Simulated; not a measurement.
Starting structure for the (100) surface of silicon, 1x1 with two F on every atom (bottom of the slab: dihydride, held).

```xyz
12
Lattice="3.8679 0.0000 0.0000 0.0000 3.8679 0.0000 0.0000 0.0000 28.0000" Properties=species:S:1:pos:R:3 pbc="T T T"
Si     1.9339     0.0000     9.0066
Si     1.9339     1.9339    10.3741
Si     0.0000     1.9339    11.7416
Si     0.0000     0.0000    13.1091
Si     1.9339     0.0000    14.4766
Si     1.9339     1.9339    15.8441
Si     0.0000     1.9339    17.2116
Si     0.0000     0.0000    18.5791
H      3.0709     0.0000     8.0592
H      0.7970     0.0000     8.0592
F      0.9839     0.0000    19.9408
F      2.8839     0.0000    19.9408
```

Calculation: PBE (plane waves to 420 eV, PAW).

Slab: 12 atoms, 11.9 Å thick at the start with caps and adatoms (thin: gaps and levels are the slab's own); k 7x7x1, smearing 0.025 eV, dipole-corrected; 4 atoms held, the rest relaxed; held to the start's symmetry, so lower structures may exist; no spin, no spin-orbit, no U. Held atoms (counted from 1): 1, 2, 9, 10.

**Question.** Which atoms move most when this structure relaxes, how far, and what energy is gained?

**Answer.** the energy falls by 0.54 eV. It is one candidate, not shown to be the stable structure of the face. Moves over a fifth of the largest (Å, atoms counted from 1):

```
atom     Δx    Δy     Δz
----  -----  ----  -----
F11    0.02  0.00  -0.21
F12   -0.02  0.00  -0.21
```

Path of the relaxation:

| step | E − E_final (eV) | largest force component (eV/Å) |
|---|---|---|
| 1 | 0.544 | 4.493 |
| 2 | 0.276 | 4.201 |
| 4 | 0.001 | 0.242 |
| 5 | 0.000 | 0.011 |
| 6 | 0.000 | 0.011 |
